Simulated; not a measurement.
**TaN, point defects**

Base system: a 24-atom supercell of TaN in the rock salt structure (space group Fm-3m, No. 225) at its relaxed geometry.

```
TaN
1.0
    0.00000     4.37561     4.37561
    4.37561    -4.37561     4.37561
    4.37561     4.37561     0.00000
N Ta
12 12
Direct
  0.00000   0.00000   0.00000
  0.00000   0.00000   0.50000
  0.16667   0.33333   0.16667
  0.16667   0.33333   0.66667
  0.33333   0.66667   0.33333
  0.33333   0.66667   0.83333
  0.50000   0.00000   0.00000
  0.50000   0.00000   0.50000
  0.66667   0.33333   0.16667
  0.66667   0.33333   0.66667
  0.83333   0.66667   0.33333
  0.83333   0.66667   0.83333
  0.33333   0.16667   0.33333
  0.33333   0.16667   0.83333
  0.50000   0.50000   0.50000
  0.50000   0.50000   0.00000
  0.66667   0.83333   0.66667
  0.66667   0.83333   0.16667
  0.83333   0.16667   0.33333
  0.83333   0.16667   0.83333
  0.00000   0.50000   0.50000
  0.00000   0.50000   0.00000
  0.16667   0.83333   0.66667
  0.16667   0.83333   0.16667
```

One neutral defect a cell, atoms relaxed at fixed cell.

Level of theory: PBEsol (plane waves to 420 eV, PAW, no spin-orbit coupling).

```json
[
 {"variant": "perfect supercell", "energy gained by relaxation": "–", "pressure": "0.0 GPa", "largest displacement of a host atom from its site in the perfect cell": "–"},
 {"variant": "Ti on a Ta site, symmetric start", "energy gained by relaxation": "0.07 eV", "pressure": "-3.0 GPa", "largest displacement of a host atom from its site in the perfect cell": "0.04 Å"},
 {"variant": "Bi on a N site, symmetric start", "energy gained by relaxation": "15.32 eV", "pressure": "35.9 GPa", "largest displacement of a host atom from its site in the perfect cell": "0.33 Å"},
 {"variant": "Ta on a N site (antisite), symmetric start", "energy gained by relaxation": "4.53 eV", "pressure": "26.3 GPa", "largest displacement of a host atom from its site in the perfect cell": "0.24 Å"},
 {"variant": "N vacancy", "energy gained by relaxation": "–", "pressure": "(withheld)", "largest displacement of a host atom from its site in the perfect cell": "(withheld)"}
]
```

What belongs in the blanks?


- N vacancy, pressure: -2.7 GPa
- N vacancy, largest displacement of a host atom from its site in the perfect cell: 0.18 Å

The cell is small, so the values are those of an ordered compound at a high defect concentration; dilute-limit values will differ. Defects with a symmetric start kept the site's symmetry and may sit on a saddle; the N vacancy started slightly shaken and relaxed to a lower symmetry (P3m1), losing the inversion centre at the vacant site. Its displacements include this distortion, so they don't compare directly with those of the symmetric runs. All final runs are without spin polarisation. This is not the structure that TaN has at room temperature and ambient pressure.

The program is a code for electronic structure.
